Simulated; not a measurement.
## Short convergence ladders for NaBr (Fm-3m, 2 atoms in the cell)

```yaml
crystal:
  lattice:
    - [0.00000, 2.97008, 2.97008]
    - [2.97008, 0.00000, 2.97008]
    - [2.97008, 2.97008, 0.00000]
  atoms:
    - { symbol: Na, position: [0.00000, 0.00000, 0.00000] }
    - { symbol: Br, position: [0.50000, 0.50000, 0.50000] }
```

Base method: PBE (plane waves, PAW).

Base settings: basis.ecutwfc = 420 eV; kpoints.mp_grid.grid = 7 7 7; hamiltonian.xc = pbe; hamiltonian.pseudopotentials = {kind: paw} (the program's default PAW files); scf.occupations.method = fermi_dirac; scf.occupations.width = 0.02 eV.

The count of work is k-points × plane waves × bands × iterations; it is no time. 

**The force threshold of a relaxation**

On NaBr (I4mm, 2 atoms in the cell): one atom moved by 0.15 angstrom.

In this ladder: relax = atoms.

The mesh stays at the base's, so the ladder's end is converged at best in this setting alone.

Only quantities that move along the ladder and can be compared are tabulated.

```csv
relax.f_tol,free energy less the last step's (meV/atom),largest force left (eV/Å),relaxation steps
0.2 eV/Å,2.38,0.1120,2
0.1 eV/Å,0.00,0.0039,3
0.05 eV/Å,0.00,0.0039,3
0.03 eV/Å,0.00,0.0039,3
0.02 eV/Å,0.00,0.0039,4
0.01 eV/Å,0.00,0.0039,4
0.005 eV/Å,0.00,0.0039,4
0.002 eV/Å,0.00,0.0001,5
0.001 eV/Å,0.00,0.0001,5
```

Coarsest relax.f_tol that holds the largest force left within 0.02 eV/Å of the last step, with all finer ones: 0.1 eV/Å; the step before is off by 0.11 eV/Å.

Coarsest relax.f_tol that holds the free energy within 0.1 meV/atom of the last step, with all finer ones: 0.1 eV/Å; the step before is off by 2.4 meV/atom.

**The size of a vacancy's supercell**

On NaBr (Fm-3m, 4 atoms in the cell), and larger cells.

Steps: 2 x 1 x 1 supercell, one Br atom taken out, nothing relaxed; 2 x 2 x 1 supercell, one Br atom taken out, nothing relaxed; and so on, with the mesh thinned in proportion. The cells are neutral, so the vacancy leaves an odd number of electrons. No starting moments are set, so the energies may be those of a state without spin polarisation, above the true ground state with its one unpaired electron.

Only quantities that move along the ladder and can be compared are tabulated.

| atoms | energy of the cell with the vacancy less the whole one (holds the removed atom on the program's zero: only its change counts) (eV) | count of work / last |
|---|---|---|
| 4 | 2786.697 | 0.11 |
| 8 | 2786.931 | 0.17 |
| 16 | 2787.123 | 0.15 |
| 24 | 2787.140 | 0.72 |
| 36 | 2787.185 | 1.6 |
| 54 | 2787.232 | 1.0 |

State of the energy of the cell with the vacancy less the whole one (holds the removed atom on the program's zero: only its change counts) at the end of the ladder: still drifting one way, by 0.092 eV over the last two steps, so the last step is no safe reference.

On the base run: the starting cell has typed, rounded lattice constants, without a prior relaxation at this level. Its lattice was rescaled by up to half a per cent.

Keys are those of the program.
